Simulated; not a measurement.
ZrS2, response to strain

Base system: ZrS2 in the CdI2 type structure (space group P-3m1, No. 164; a = 3.578 Å, c = 5.540 Å; layered, stacked along the Cartesian z axis).

Strains are applied to the cell and any free atomic positions relax.

Method: PBEsol-D3(BJ), PAW, cutoff 420 eV, no spin-orbit coupling.

Notes on the quantities. pressure: mean of the normal stresses, compression positive.

| isotropic strain (%) | pressure (GPa) |
|---|---|
| -3 | 5.8 |
| -2 | 3.6 |
| -1 | 1.7 |
| -0.5 | ? |
| 0 | 0.0 |
| 1.5 | -2.1 |
| 2 | -2.7 |
| 2.5 | -3.3 |
| 3 | -3.7 |

Q: Fit P = P₀ − Bδ + Cδ² with δ = (1 + ε)³ − 1 to the rows shown and predict the withheld row.

A: Least squares on the printed values gives P₀ = 0.0 GPa, B = 53.4 GPa (at held cell shape), C = 145 GPa (largest residual 0.1 GPa); this predicts 0.8 GPa, and the run gives 0.8 GPa, in agreement.

The mesh was chosen for an insulator and is coarse for the gapless case. Stability against distortions was not tested. All final runs are without spin polarisation.
